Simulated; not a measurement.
Here is the system:

Host crystal: IrAl, a metal or without a clear band gap (PBE).

End structure of H on the 1x1 (110) surface of IrAl (cut with top plane Al + Ir), one in a 1x1 cell, started at the site 'top Ir':

```xyz
9
Lattice="3.0154 0.0000 0.0000 0.0000 4.2645 0.0000 0.0000 0.0000 25.5000" Properties=species:S:1:pos:R:3 pbc="T T T"
Al     0.0000     2.1322     9.4545
Ir     1.5077     0.0000     9.6421
Al     0.0000     0.0000    11.6617
Ir     1.5077     2.1322    11.7267
Al     0.0000     2.1322    13.8363
Ir     1.5077     0.0000    13.7896
Al     0.0000     0.0000    16.0634
Ir     1.5077     2.1322    15.9212
H      1.5077     2.1322    17.5321
```

Set-up: 9 atoms, 6.6 Å thick at the start under the adsorbate (thin: gaps and levels are the slab's own); mesh 10x8x1; 0.1 eV smearing; dipole correction on; 4 atoms held, the rest relaxed; start symmetry kept, larger cells not searched; no spin, no spin-orbit, no U, no dispersion correction. At the end it is bonded to Ir. In PBE it is, or lies within 0.03 eV of, the lowest of the starts that converged.

A negative adsorption energy means that the adsorbate is more stable on the surface than in its reference.

Predict the change of the step from the bottom to the top vacuum level, against the clean slab from PBE run with an electronic-structure code.

-0.010 eV

Predict the adsorption energy against ½ H2(g) from PBE.

-0.62 eV

Predict the work function of the top face from PBE.

5.02 eV

Predict the change of the work function from PBE.

-0.019 eV
